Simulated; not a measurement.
A run: Mg2Ge with a change (biaxial strain +2.50 %, plane normal [111], relaxed out of plane); plane-wave PAW DFT at the PBEsol level (420 eV), no spin-orbit coupling.

Input:

Input:
```yaml
crystal:
  lattice:
    - [4.6128416293, 0, 0]
    - [2.3064208146, 3.9948380346, 0]
    - [2.3064208146, -1.3316126782, 3.6285754155]
  atoms:
    - { symbol: Mg, position: [0.5, 0.25, 0.75] }
    - { symbol: Mg, position: [0.5, 0.75, 0.25] }
    - { symbol: Ge, position: [0, 0, 0] }
basis: { ecutwfc: 420, ecutrho_ratio: 4, xc_grid: 2, fft_grid_basis: typed }
kpoints: { mp_grid: { grid: [13, 13, 13] } }
hamiltonian:
  xc: pbesol
  dispersion: none
  pseudopotentials: { kind: paw }
scf: { occupations: { method: fermi_dirac, width: 0.05 } }
relax: { f_tol: 0.005, max_steps: 50, cell: { stress_tol: 0.01, fix: [a, b, gamma] } }
output: { forces: true, stress: true }
checkpoint: { write: state.ck, write_every: 1000 }
```

Output (explanatory and most iteration lines left out):

```
Relaxation: its limit of steps is 50 (relax.max_steps)
Pseudopotential: Mg, paw, valence charge 10
Pseudopotential: Ge, paw, valence charge 14
Crystal: 3 atoms, lattice volume = 66.866 Å³
Basis set: ecut = 420 eV, 1327 PW (Γ), exchange–correlation on 64×64×64 points (8 copies of the dense FFT grid, shifted against one another)
Bands: 21, of which v1, the nominal top of the filled ones, is band 17 counted from 1 (16 counted from 0)
Symmetry: 12 space group operations
Space group: R-3m (ITA 166), of the structure as read, at distance tolerance 4.1e-5 Å
k-points: 231 of 2197
Functional: x = pbesol(κ = 0.804, μ = 0.12345679012345678), c = pbesol(β = 0.046)
SCF iter   1: F=—  HF=-8078.436722 eV  |F-HF|=—  |Δ(HF+E_count)|=         —  Δρ=5.21e-3  dr2=4.20e-2  ethr=1.77e-3  ⟨swp⟩=6.0  Hψ=21411  notcnv=0
SCF iter   2: F=—  HF=-8078.428897 eV  |F-HF|=—  |Δ(HF+E_count)|=   7.83e-3  Δρ=3.40e-3  dr2=1.93e-2  ethr=1.23e-4  ⟨swp⟩=1.3  Hψ=6787  notcnv=0
SCF 1 converged in 8 iterations: F = -8078.424589 eV  dr2 = 1.21e-8
relax step   1: F+E_penalty+E_count = -8078.42458909 eV  Δ(F+E_penalty+E_count) = +0.000e0 eV  max|allowed force component| = 7.066e-2 eV/Å  Δτ_max = 0.0000 Å  P = -1.697 GPa  Ω = 66.866 Å³  fix = [a, b, gamma]  reactions: a -2.748, b -2.748 GPa  (8 SCF iters, dr2 threshold 1.00e-7 eV, accepted)
[... steps on the carried basis left out ...]
relax step   4: F+E_penalty+E_count = -8078.42558755 eV  Δ(F+E_penalty+E_count) = -2.310e-6 eV  max|allowed force component| = 2.014e-4 eV/Å  Δτ_max = 0.0002 Å  P = -1.828 GPa  Ω = 67.005 Å³  energy of the carried Pulay correction = -7.230e-6 eV  fix = [a, b, gamma]  reactions: a -2.744, b -2.744 GPa  (4 SCF iters, dr2 threshold 4.65e-9 eV, accepted)
Crystal: 3 atoms, lattice volume = 67.005 Å³
SCF iter   1: F=—  HF=-8078.425571 eV  |F-HF|=—  |Δ(HF+E_count)|=         —  Δρ=1.66e-4  dr2=3.83e-7  ethr=2.72e-8  ⟨swp⟩=3.4  Hψ=34741  notcnv=0
SCF iter   2: F=—  HF=-8078.425587 eV  |F-HF|=—  |Δ(HF+E_count)|=   1.69e-5  Δρ=8.39e-5  dr2=9.74e-8  ethr=1.13e-9  ⟨swp⟩=2.2  Hψ=6328  notcnv=0
SCF 5 converged in 8 iterations: F = -8078.425595 eV  dr2 = 5.62e-14
SCF converged after 8 iterations
Free energy (F): -8078.425595 eV
Internal energy: -8078.424553 eV  (E = F + TS)
E sigma→0 (E₀):  -8078.425074 eV
Entropy (-TS):   -0.001042 eV (-0.347 meV/atom)
Fermi energy:    6.620551 eV
--- Forces (eV/Å), atoms counted from 1 ---
  atom   1  Mg    -0.00000000     0.00000000     0.00020290
  atom   2  Mg     0.00000000    -0.00000000    -0.00020290
  atom   3  Ge    -0.00000000    -0.00000000     0.00000000
--- Stress (GPa, compression-positive) ---
       -2.744210       0.000000      -0.000000
       -0.000000      -2.744210      -0.000000
       -0.000000       0.000000       0.003354
  P = ⅓ Tr σ = -1.8284 GPa (-18.284 kbar)
--- Relaxed structure (4 steps of the walk, 4 accepted, 1 SCFs on fresh bases) ---
  cell:  # Å, volume = 67.0049 Å³
    - [4.612841629295265, 2.8867524794450092e-11, 4.237515599602697e-11]
    - [2.3064208146226326, 3.994838034618534, 2.1187619330468315e-11]
    - [2.3064208146225633, -1.3316126781869329, 3.636123634344528]
  atoms:
    - { symbol: Mg, position: [0.49783452858001886, 0.25108273570999035, 0.753248207129971] }
    - { symbol: Mg, position: [0.5021654714199808, 0.7489172642900095, 0.246751792870029] }
    - { symbol: Ge, position: [1.593576245356374e-19, -7.967881226732844e-20, -2.390364368019853e-19] }
```

Stability against distortions was not tested. The final runs are not spin-polarised. The cell was made from Mg₂Ge in the anti-fluorite structure (space group Fm-3m, No. 225) by this change: biaxial strain +2.50 %, plane normal [111], relaxed out of plane.
